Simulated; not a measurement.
Input:

```
CELL_PARAMETERS angstrom
      0.00000     3.03148     3.09211
      3.03148     0.00000     3.09211
      3.03148     3.03148     0.00000
ATOMIC_POSITIONS crystal
  Hg 0.00000 0.00000 0.00000
  Se 0.25000 0.25000 0.25000
```

No spin polarisation.

Computed with an electronic-structure code, LDA, PAW, cutoff 420 eV, no SOC. Settings: 9×9×9 k-points, 0.05 eV Fermi–Dirac smearing.

### Question
Predict the band gap and pressure.

### Answer
The band gap is zero and the pressure (mean of the normal stresses, compression positive) is -1.1 GPa.

The mesh was chosen for an insulator and is coarse for the gapless case. With Hg present, leaving out spin-orbit coupling can change the band edges. The cells carry an imposed strain or load. No phonon test of stability was made. All final runs are without spin polarisation. The cell was made from HgSe in the zinc blende structure (space group F-43m, No. 216) by this change: uniaxial strain ε_zz = +2.00 %. Unstrained zinc blende HgSe is known as a semimetal with inverted bands, so a zero gap there is a property of the material and not just the functional's error.
